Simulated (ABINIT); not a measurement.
A self-consistent single point of BaMg2Sb2 (P-3m1, 5 atoms in the cell) with ABINIT.

Method of the run: PBEsol, PAW (JTH v2.0 PBE PAW, files made for PBE) (plane waves; ABINIT).

```xyz
5
Lattice="4.7985 0.0000 0.0000 -2.3993 4.1557 0.0000 0.0000 0.0000 8.2059" Properties=species:S:1:pos:R:3 pbc="T T T"
Ba     0.0000     0.0000     0.0000
Mg     2.3993     1.3852     3.0908
Mg     0.0000     2.7704     5.1151
Sb     2.3993     1.3852     5.9945
Sb     0.0000     2.7704     2.2114
```

Reference input (self-consistent single point, DFT, LDA (PW92), plane waves, PAW (JTH v2.0 LDA PAW)): pseudos = [Ba.LDA_PW-JTH.xml, Mg.LDA_PW-JTH.xml, Sb.LDA_PW-JTH.xml]; ecut = 544 eV; pawecutdg = 1088 eV; ixc = 7; occopt = 1; ngkpt = 6 6 3; nshiftk = 1; shiftk = 0 0 0; potentials = JTH v2.0 LDA PAW; nband = 32; kptopt = 1; nstep = 50. This run's input differs from it in these lines:

```diff
@@ -1,4 +1,4 @@
-# Ba(MgSb)2, JTH v2.0 LDA PAW
+# Ba(MgSb)2, JTH v2.0 PBE PAW
 pp_dirpath "./"
-pseudos "Ba.LDA_PW-JTH.xml, Mg.LDA_PW-JTH.xml, Sb.LDA_PW-JTH.xml"
+pseudos "Ba.GGA_PBE-JTH.xml, Mg.GGA_PBE-JTH.xml, Sb.GGA_PBE-JTH.xml"
 acell 3*1.0
@@ -20,3 +20,3 @@
 pawecutdg 1088 eV
-ixc 7
+ixc -116133
 occopt 1
```

Its files differ too (potentials: JTH v2.0 LDA PAW → JTH v2.0 PBE PAW).

Output, abridged:

```
--- !BeginCycle
solver: {iscf: 17, nstep: 50, nline: 4, wfoptalg: 10, }
tolerances: {toldfe: 1.00E-09, }
...

     iter   Etot(hartree)      deltaE(h)  residm     nres2
 ETOT  1  -314.89479253639    -3.149E+02 2.267E+00 6.976E+00
 ETOT  2  -318.13603923118    -3.241E+00 1.740E-02 7.224E+00
 ETOT  3  -318.10246158033     3.358E-02 1.021E-02 2.543E+00
 ETOT  4  -318.08877051897     1.369E-02 7.344E-03 1.499E-01
 ETOT  5  -318.08811042830     6.601E-04 2.154E-03 8.559E-03
   [... 4 lines left out ...]
 ETOT 10  -318.08817800839    -2.284E-08 4.019E-05 2.646E-07
 ETOT 11  -318.08817801065    -2.256E-09 3.770E-05 6.508E-08
 ETOT 12  -318.08817801050     1.480E-10 1.035E-05 1.252E-08
 ETOT 13  -318.08817801053    -3.359E-11 9.601E-06 2.499E-10
 At SCF step   13, etot is converged :
  for the second time, diff in etot=  3.359E-11 < toldfe=  1.000E-09

 Cartesian components of stress tensor (hartree/bohr^3)
  sigma(1 1)=  3.87589355E-05  sigma(3 2)=  0.00000000E+00
  sigma(2 2)=  3.87589356E-05  sigma(3 1)=  0.00000000E+00
  sigma(3 3)=  4.41744174E-05  sigma(2 1)=  2.75686148E-14

 ----iterations are completed or convergence reached----

 reduced coordinates (array xred) for    5 atoms
       0.000000000000      0.000000000000      0.000000000000
       0.666666666667      0.333333333333      0.376660000002
       0.333333333333      0.666666666667      0.623339999998
       0.666666666667      0.333333333333      0.730510000001
       0.333333333333      0.666666666667      0.269489999999
 cartesian forces (eV/Angstrom) at end:
   [... lines left out ...]
 Fermi (or HOMO) energy (hartree) =   0.13231   Average Vxc (hartree)=  -0.31241
 Fermi (or HOMO) energy (eV) =   3.60033   Average Vxc (eV)=  -8.50122
   [... lines left out ...]
local_psp           : -2.77780811152422E+02
total_energy        : -3.18088178063984E+02
total_energy_eV     : -8.65561951462710E+03
...

-Cartesian components of stress tensor (GPa)         [Pressure= -1.1934E+00 GPa]
- sigma(1 1)=  1.14032706E+00  sigma(3 2)=  0.00000000E+00
- sigma(2 2)=  1.14032706E+00  sigma(3 1)=  0.00000000E+00
- sigma(3 3)=  1.29965601E+00  sigma(2 1)=  8.11096513E-10

 Calculation completed.
```

The run converged in 13 iterations. 

The starting cell comes from a database of computed structures (which also holds hypothetical and non-ambient phases and stackings), without a prior relaxation at this level. The potentials were made for another functional than the one used.

These are the values that this program gave, and no reference: the one-centre exchange-correlation terms come from a truncated expansion.

Cost on one core of a shared machine: roughly 70 s.
